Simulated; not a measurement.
The reference is CrCoO₄ (space group Cmcm, No. 63; a = 5.3893 Å, b = 7.9233 Å, c = 5.8588 Å; ferromagnetic, in a low-spin state that the real compound doesn't have).

Computed with PBEsol, scalar-relativistic without spin-orbit coupling.

Base values:

* **Volume per atom**: 10.42 Å³
* **Magnetic state**: ferromagnetic
* **Largest site moment**: 0.36 μB
* **Band gap**: zero

The change: a hydrostatic pressure of 0.3 GPa.

Problem. What happens to the volume per atom?

Solution. The volume per atom drops by 0.038 Å³, from 10.42 Å³ to 10.39 Å³.

Problem. Predict the new magnetic state.

Solution. The magnetic state remains ferromagnetic.

Problem. What happens to the largest site moment?

Solution. The largest site moment is nearly the same (0.36 μB against 0.34 μB).

Problem. What does the calculation give for the band gap after the change?

Solution. The band gap is still zero.

Load acts through the strain it causes; cell and atoms are relaxed under it. No phonon test of stability was made. No Hubbard U is applied and only ferromagnetic order was run. The moments collapsed to a low-spin metal, whereas the real compound has high-spin Co²⁺ with three unpaired electrons. The volumes, moments and missing gap here belong to the low-spin state and don't describe the real material.
